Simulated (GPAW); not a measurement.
A self-consistent single point of MoSeS (Amm2, 6 atoms in the cell) with GPAW

Level of theory: PBEsol, GPAW PAW datasets PBEsol (made by gpaw-setup) (plane waves; GPAW 25.7.0).

The input file:

```python
from ase import Atoms
from ase.units import GPa
from gpaw import GPAW

atoms = Atoms(['Mo', 'Mo', 'Se', 'Se', 'S', 'S'],
              cell=[[19.398740, 0.000000, 0.000000],
                    [0.000000, 1.624485, 2.813980],
                    [0.000000, -1.624485, 2.813980]],
              positions=[[0.000000, -0.000000, 3.128752],
                         [9.699370, 0.000000, 1.873829],
                         [11.378719, 0.000000, 3.749628],
                         [8.020021, 0.000000, 3.749628],
                         [1.530561, 0.000000, 1.252784],
                         [17.868179, 0.000000, 1.252784]],
              pbc=True)

calc = GPAW(mode={'name': 'pw', 'ecut': 550},
            xc='PBEsol',
            kpts=(1, 7, 7),
            occupations={'name': 'fermi-dirac', 'width': 0.0},
            nbands=-6,
            convergence={'bands': -4},
            symmetry={'symmorphic': False, 'tolerance': 0.0005},
            maxiter=150,
            txt='-')

atoms.calc = calc

energy = atoms.get_potential_energy()
print('Energy (eV):', round(energy, 6))
forces = atoms.get_forces()
print('Forces (eV/Ang):')
print(forces.round(5))
stress = atoms.get_stress()
print('Stress (GPa, Voigt):', (stress / GPa).round(4))
```

The program printed (abridged):

```
Input parameters:
  convergence: {bands: -4}
  kpts: [1 7 7]
  maxiter: 150
  mode: {ecut: 550,
         name: pw}
  nbands: -6
  occupations: {name: fermi-dirac,
                width: 0.0}
  symmetry: {symmorphic: False,
             tolerance: 0.0005}
  xc: PBEsol

species:
  Mo:
    name: Molybdenum
    Z: 42.0
    valence: 14
    core: 28
    charge: 0.0
    file: Mo.PBEsol.gz

    # Using partial waves for Mo as LCAO basis

  Se:
    name: Selenium
    Z: 34.0
    valence: 6
    core: 28
    charge: 0.0
    file: Se.PBEsol.gz

    # Using partial waves for Se as LCAO basis

  S:
    name: Sulfur
    Z: 16.0
    valence: 6
    core: 10
    charge: 0.0
    file: S.PBEsol.gz

    # Using partial waves for S as LCAO basis

Reference energy: -373946.484338  # eV

Spin-paired calculation

Convergence criteria:
 Maximum [total energy] change in last 3 cyles: 0.0005 eV / valence electron
 Maximum integral of absolute [dens]ity change: 0.0001 electrons / valence electron
 Maximum integral of absolute [eigenst]ate change: 4e-08 eV^2 / valence electron
 Maximum number of scf [iter]ations: 150

Symmetries present (total): 4
Symmetries with fractional translations: 0
49 k-points: 1 x 7 x 7 Monkhorst-Pack grid
16 k-points in the irreducible part of the Brillouin zone
       k-points in crystal coordinates                weights
   0:     0.00000000    0.00000000    0.00000000          1/49
   1:     0.00000000    0.14285714   -0.14285714          2/49
   2:     0.00000000    0.14285714    0.00000000          4/49
   [... 7 lines left out ...]
          ...
  15:     0.00000000    0.42857143    0.42857143          2/49

Wave functions: Plane wave expansion
  Cutoff energy: 550.000 eV
  Number of coefficients (min, max): 5171, 5211
  Pulay-stress correction: 0.000000 eV/Ang^3 (de/decut=0.000000)

Occupation numbers: # Zero width

Eigensolver

Densities:
  Coarse grid: 105*18*18 grid
  Fine grid: 210*36*36 grid
  Total Charge: 0.000000

Density mixing:
  Method: separate
  Backend: pulay
  Linear mixing parameter: 0.05
  old densities: 5
  Damping of long wavelength oscillations: 50

Hamiltonian:
  XC and Coulomb potentials evaluated on a 210*36*36 grid
  External potential:
    NoExternalPotential

XC parameters: PBEsol with 2 nearest neighbor stencil

Number of atoms: 6
Number of atomic orbitals: 42
Number of bands in calculation: 32
Number of valence electrons: 52
Bands to converge: 28

Density initialized from atomic densities
  32 bands from LCAO basis set

Atomic positions and initial magnetic moments

Positions:
   0 Mo     0.000000   -0.000000    3.128752    ( 0.0000,  0.0000,  0.0000)
   1 Mo     9.699370    0.000000    1.873829    ( 0.0000,  0.0000,  0.0000)
   2 Se    11.378719    0.000000    3.749628    ( 0.0000,  0.0000,  0.0000)
   3 Se     8.020021    0.000000    3.749628    ( 0.0000,  0.0000,  0.0000)
   4 S      1.530561    0.000000    1.252784    ( 0.0000,  0.0000,  0.0000)
   5 S     17.868179    0.000000    1.252784    ( 0.0000,  0.0000,  0.0000)

Unit cell:
           periodic     x           y           z      points  spacing
  1. axis:    yes   19.398740    0.000000    0.000000   105     0.1847
  2. axis:    yes    0.000000    1.624485    2.813980    18     0.1563
  3. axis:    yes    0.000000   -1.624485    2.813980    18     0.1563

  Lengths:  19.398740   3.249221   3.249221
  Angles:   59.994896  90.000000  90.000000

Effective grid spacing dv^(1/3) = 0.1734

     iter     time        total  log10-change:
                         energy   eigst   dens
iter:   1 --:--:--   -48.122669   +0.47
iter:   2 --:--:--   -47.393071   -0.46  -1.14
iter:   3 --:--:--   -46.013395   -0.63  -1.19
iter:   4 --:--:--   -45.700242   -0.90  -1.31
iter:   5 --:--:--   -45.807012   -0.98  -1.42
iter:   6 --:--:--   -46.936200   -0.37  -1.58
iter:   7 --:--:--   -46.198328   -1.47  -1.38
iter:   8 --:--:--   -45.472965   -0.98  -1.49
iter:   9 --:--:--   -45.484278   -2.34  -2.10
iter:  10 --:--:--   -45.473085c  -2.44  -2.34
iter:  11 --:--:--   -45.472070c  -2.84  -2.71
iter:  12 --:--:--   -45.472860c  -3.50  -2.86
iter:  13 --:--:--   -45.472870c  -4.21  -2.94
iter:  14 --:--:--   -45.472341c  -3.91  -3.01
iter:  15 --:--:--   -45.472544c  -3.99  -3.22
iter:  16 --:--:--   -45.472285c  -4.71  -3.26
iter:  17 --:--:--   -45.472288c  -5.62  -3.66
iter:  18 --:--:--   -45.472325c  -5.18  -3.69
iter:  19 --:--:--   -45.472280c  -5.36  -3.64
iter:  20 --:--:--   -45.472280c  -6.35  -4.37c
iter:  21 --:--:--   -45.472282c  -6.35  -4.42c
iter:  22 --:--:--   -45.472280c  -6.27  -4.29c
iter:  23 --:--:--   -45.472280c  -7.67c -4.52c

Converged after 23 iterations.

Dipole moment: (0.000000, -0.000000, -7.904135) |e|*Ang

Energy contributions relative to reference atoms: (reference = -373946.484338)

Kinetic:         -4.213945
Potential:       -8.250043
External:        +0.000000
XC:             -32.575483
Entropy (-ST):   +0.000000
Local:           -0.432809
SIC:             +0.000000
--------------------------
Free energy:    -45.472280
Extrapolated:   -45.472280

Showing only first 2 kpts
 Kpt  Band  Eigenvalues  Occupancy
  0    24      2.74339    2.00000
  0    25      2.79917    2.00000
  0    26      5.12117    0.00000
  0    27      5.12183    0.00000

  1    24      2.32314    2.00000
  1    25      2.48751    2.00000
  1    26      4.56928    0.00000
  1    27      4.88642    0.00000

Fermi level: 3.60649

Gap: 1.087 eV
Transition (v -> c):
  (s=0, k=10, n=25, [0.00, 0.43, -0.29]) -> (s=0, k=10, n=26, [0.00, 0.43, -0.29])
No difference between direct/indirect transitions
Energy (eV): -45.47228

Forces in eV/Ang:
  0 Mo    0.00000    0.00000   -0.00022
  1 Mo    0.00000    0.00000   -0.00265
  2 Se   -0.16460    0.00000    0.00133
  3 Se    0.16460    0.00000    0.00133
  4 S    -0.14971    0.00000    0.00010
  5 S     0.14971    0.00000    0.00010

Stress tensor:
     0.006031     0.000000     0.000000
     0.000000     0.016613     0.000000
     0.000000     0.000000     0.016662
Stress (GPa, Voigt): [0.9662 2.6617 2.6695 0.     0.     0.    ]
```

The run converged in 23 iterations. GPAW prints stress with tension positive.

The cell alternates whole MoS2 and MoSe2 layers (not Janus layers), with Mo planes 9.7 Å apart, much farther than in the bulk crystals, so it stands for nearly separate layers rather than a bulk compound. It comes from a database of computed structures (which also holds hypothetical and non-ambient phases and stackings), without a prior relaxation at this level. Another mesh or the band path of this cell gives a smaller gap, so this value is not converged in the mesh.

Cost on one core of a shared machine: roughly 40 s.
